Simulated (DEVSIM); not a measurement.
Structure: TiN/SiO2/p-Si capacitor, at 300 K.

```csv
layer (left to right),material,thickness (nm),Na (cm⁻³)
1,SiO2,30.0,-
2,Si,620,8.5e17
```

Metal gate on the left, work function 4.7 eV. Fixed charge at the semiconductor interface 1.1e10 cm⁻² (in units of +e); no interface traps.

The device is made up for the run: typed textbook-type constants, with dimensions and the other settings drawn at random. Values at 300 K.

```
parameter      SiO2       Si
-------------  ----  -------
gap (eV)          9    1.124
affinity (eV)   0.9     4.05
permittivity    3.9     11.7
Nc (cm⁻³)         -  2.86e19
Nv (cm⁻³)         -   3.1e19
```

Model (solved in DEVSIM): 1D Poisson equation in equilibrium, Boltzmann statistics, complete ionisation; no quantum confinement or tunnelling. Metal contacts follow the ideal Schottky-Mott rule: no Fermi-level pinning, no interface dipoles.

Task: Tabulate band edges, carrier densities and field at 2.5 V on the gate.

Result: Energies count from the Fermi level of the right contact; mesh points crowd at the junctions.

| x (μm) | Ec (eV) | Ev (eV) | n (cm⁻³) | p (cm⁻³) | field (V/cm) |
|---|---|---|---|---|---|
| 0.000 | 1.300 | -7.700 | < 1e2 | < 1e2 | 850000 |
| 0.001246 | 1.406 | -7.594 | < 1e2 | < 1e2 | 850000 |
| 0.003569 | 1.603 | -7.397 | < 1e2 | < 1e2 | 850000 |
| 0.008340 | 2.008 | -6.992 | < 1e2 | < 1e2 | 850000 |
| 0.01973 | 2.976 | -6.024 | < 1e2 | < 1e2 | 850000 |
| 0.02546 | 3.462 | -5.537 | < 1e2 | < 1e2 | 850000 |
| 0.02834 | 3.707 | -5.293 | < 1e2 | < 1e2 | 850000 |
| 0.03004 | 0.698 | -0.426 | 5.3e7 | 2.2e12 | 280000 |
| 0.03137 | 0.735 | -0.389 | 1.3e7 | 9.0e12 | 270000 |
| 0.03398 | 0.800 | -0.324 | 1000000 | 1.1e14 | 230000 |
| 0.03965 | 0.911 | -0.213 | 14000 | 8.1e15 | 160000 |
| 0.05764 | 1.027 | -0.097 | 160 | 7.2e17 | 9500 |
| 0.08739 | 1.031 | -0.093 | 140 | 8.5e17 | 13 |
| 0.1519 | 1.031 | -0.093 | 140 | 8.5e17 | ≈ 0 |
| 0.3503 | 1.031 | -0.093 | 140 | 8.5e17 | ≈ 0 |
| 0.5031 | 1.031 | -0.093 | 140 | 8.5e17 | ≈ 0 |
| 0.5807 | 1.031 | -0.093 | 140 | 8.5e17 | ≈ 0 |
| 0.6165 | 1.031 | -0.093 | 140 | 8.5e17 | ≈ 0 |
| 0.6381 | 1.031 | -0.093 | 140 | 8.5e17 | ≈ 0 |
| 0.6450 | 1.031 | -0.093 | 140 | 8.5e17 | ≈ 0 |
| 0.6481 | 1.031 | -0.093 | 140 | 8.5e17 | ≈ 0 |
| 0.6500 | 1.031 | -0.093 | 140 | 8.5e17 | ≈ 0 |
